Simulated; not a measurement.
System: Sc-vacancy pair (Sc on one host Ti site, one O site vacant) in tetragonal SrTiO3 (charge state +1). Computed with PBE, PAW (plane waves to 420 eV).

80-site cell at the relaxed PBE lattice, one k-point at (0.250, 0.250, 0.250), smearing 0.01 eV, spin-restricted, no finite-size correction. Energies are static. The charge state is imposed; whether it is stable for some Fermi level was not computed. Forms of the defect that were not tried may lie lower. The start lies 0.23 eV above the lowest site run (PBE).

Barriers: single points on a 2×2×2 k-point mesh shifted by half a step at the bands' geometries.

The step: a nearby O atom hops onto the vacant site (Sc-vacancy distance between ideal sites 1.97 → 4.24 Å). Atoms about the jump, Cartesian Å from the middle of the jump, before and after:

```
atom     x0     y0     z0     x1     y1     z1
----  -----  -----  -----  -----  -----  -----
O1     1.06   0.02  -0.02  -1.06  -0.02   0.02
Ti2    0.06  -1.70   0.02  -0.25  -1.73   0.02
Sr3   -0.06   1.23   2.06  -0.12   1.23   2.07
Sr4   -0.05   1.25  -2.04  -0.14   1.23  -2.01
O5    -0.15  -1.47  -1.95   0.05  -1.45  -1.98
O6    -0.14  -1.49   1.90  -0.13  -1.71   1.91
O7     1.52   2.77  -0.02   1.17   2.42  -0.06
Ti8    2.63   1.21   0.05   2.79   1.32   0.00
O9    -1.19   2.42  -0.01  -1.57   2.79  -0.17
Sc10  -2.92   1.29  -0.01  -2.84   1.16   0.00
O11    1.43  -2.84  -0.02   1.32  -2.86  -0.06
O12   -1.46  -2.85  -0.03  -1.62  -2.86  -0.20
O13    2.72   1.20  -2.00   2.47   0.96  -1.96
O14    2.70   1.19   1.94   2.63   1.20   1.89
O15   -2.73   1.06   2.00  -2.81   1.28   2.03
```

**Question.** Where do these atoms stand at the saddle point, and how high is it?

**Answer.** 
```tsv
atom	x	y	z
O1	0.05	0.07	0.05
Ti2	-0.10	-1.72	0.06
Sr3	-0.07	1.27	2.12
Sr4	-0.09	1.25	-2.03
O5	-0.05	-1.59	-2.02
O6	-0.20	-1.81	1.95
O7	1.36	2.68	-0.09
Ti8	2.80	1.30	0.01
O9	-1.45	2.71	-0.17
Sc10	-2.90	1.27	-0.01
O11	1.40	-2.81	-0.05
O12	-1.68	-2.74	-0.15
O13	2.52	1.01	-1.97
O14	2.64	1.24	1.90
O15	-2.72	1.20	2.01
```
It lies 0.28 eV above the start and 0.47 eV above the end. The saddle point's order was not checked.
